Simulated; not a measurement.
## 1T (CdI2-type) MgBr2

The numbers are results of r²SCAN+rVV10 (PAW), not measurements.

Run with plane-wave cutoff 500 eV, 12×12×6 k mesh (along the axes of the cell as run), Fermi–Dirac smearing 0.05 eV, scalar-relativistic PAW data made under PBE.

Cell: relaxed at this level.

| Property | Value |
|---|---|
| equilibrium volume per atom | 26.50 Å³/atom |
| lattice parameter a | 3.828 Å |
| lattice parameter c | 6.267 Å |
| band gap | 5.13 eV (on the SCF k mesh) |

Spin–orbit coupling is not included.

Static lattice: no zero-point or thermal effects.

The program is a first-principles code.
